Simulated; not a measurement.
Base system: Co$_{2}$Si (space group Pnma, No. 62; a = 4.808 Å, b = 3.669 Å, c = 6.973 Å; weakly magnetic (sensitive to the mesh)).

Computed with PBEsol, without spin-orbit coupling.

For the base:

The density comes out as 7.88 g/cm³. The shortest interatomic distance is 2.269 Å.

Perturbation: Bi takes the place of Co on all its sites; the structure is relaxed again.

Tabulated Pauling electronegativity and covalent radius: Co 1.88, 1.26 Å; Bi 2.02, 1.48 Å.

Q: Estimate the effect on the density.

A: The density grows by 0.49 g/cm³ (7.88 g/cm³ → 8.37 g/cm³).

Q: Predict the new shortest interatomic distance.

A: The shortest interatomic distance rises by 0.4283 Å (2.269 Å → 2.698 Å).

Other magnetic orders, which the real material may have, were not ruled out. No phonon test of stability was made. As relaxed here, Bi2Si is a hypothetical phase, not in the database extracts checked. Seeded moments were not kept for the base. Spin-polarised in the final run: base; the other runs are not. Bi2Si changed shape or symmetry markedly on relaxing and may have left the parent's structure type.
